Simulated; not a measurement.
**CsSnI3, response to strain**

Start from CsSnI3 in the cubic perovskite structure (space group Pm-3m, No. 221; a = 6.1305 Å). Axes: x, y, z lie along the cube axes.

Strains are applied to the cell and any free atomic positions relax; under biaxial strain the out-of-plane vector relaxes too.

All numbers come from DFT with PBEsol, PAW potentials and a 420 eV plane-wave cutoff, scalar-relativistic without spin-orbit coupling.

Notes on the quantities. pressure: mean of the normal stresses, compression positive; energy relative to the base: free energy F.

| case | pressure | energy relative to the base | shortest interatomic distance |
|---|---|---|---|
| base | 0.0 GPa | 0 meV/atom | 3.065 Å |
| biaxial strain −3.00 %, plane normal [001], relaxed out of plane | 1.2 GPa | +14 meV/atom | 2.973 Å |
| biaxial strain −2.40 %, plane normal [001], relaxed out of plane | 0.9 GPa | +8.8 meV/atom | 2.992 Å |
| biaxial strain −1.80 %, plane normal [001], relaxed out of plane | 0.7 GPa | +4.8 meV/atom | 3.010 Å |
| biaxial strain −1.20 %, plane normal [001], relaxed out of plane | 0.4 GPa | +2.1 meV/atom | 3.028 Å |
| biaxial strain −0.60 %, plane normal [001], relaxed out of plane | 0.2 GPa | +0.5 meV/atom | 3.047 Å |

Whether these cells are dynamically stable was not tested. The final runs are not spin-polarised. Many cubic perovskites are stable only at high temperature; tilts and polar distortions were not tested.
